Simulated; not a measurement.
# Si, element substitutions

The parent structure is Si in the diamond structure (space group Fd-3m, No. 227; a = 5.4699 Å).

Each row replaces one element on all its sites; cell and atoms are relaxed.

Levels (PAW, earlier PAW set): PBE (420 eV, without spin-orbit coupling); r2SCAN (500 eV, no spin-orbit coupling).

The base cell above is that of PBE; each level relaxes its own structures.

| case | lattice parameter a, PBE | lattice parameter a, r2SCAN |
|---|---|---|
| Si → Ir | 5.567 Å | 5.526 Å |
| Si → Al | 6.047 Å | ___ |
| Si → P | 5.488 Å | ___ |

### Question
Complete the table.

### Answer

- Si → Al, lattice parameter a, r2SCAN: 6.027 Å
- Si → P, lattice parameter a, r2SCAN: 5.431 Å

PBE lies above r2SCAN in every row, by 0.020 Å to 0.057 Å. They put the cases in the same order.

Whether these cells are dynamically stable was not tested. As relaxed here, Ir, Al and P are hypothetical phases, not in the database extracts checked. All final runs are without spin polarisation.
